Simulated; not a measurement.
Here is the system:

```yaml
crystal:
  lattice:
    - [0.00000, 3.40879, 3.40879]
    - [3.46265, 0.00000, 3.40879]
    - [3.46265, 3.40879, 0.00000]
  atoms:
    - { symbol: Sn, position: [0.00000, 0.00000, 0.00000] }
    - { symbol: Mg, position: [0.25000, 0.25000, 0.25000] }
    - { symbol: Mg, position: [0.75000, 0.75000, 0.75000] }
```

No spin polarisation.

Computed with PBE, no spin-orbit coupling, earlier PAW set. Settings: 15×15×15 k-points, 0.1 eV Fermi–Dirac smearing.

Problem. Predict the stress, band gap and space group.

Solution. The stress (xx, yy, zz, yz, xz, xy; compression positive) is (-1.1, -0.4, -0.4, 0.0, 0.0, 0.0) GPa, the band gap is zero and the space group is I4/mmm (No. 139).

The cells carry an imposed strain or load. Whether these cells are dynamically stable was not tested. The cell was made from Mg₂Sn (space group Fm-3m, No. 225) by this change: uniaxial strain ε_xx = +1.58 %.
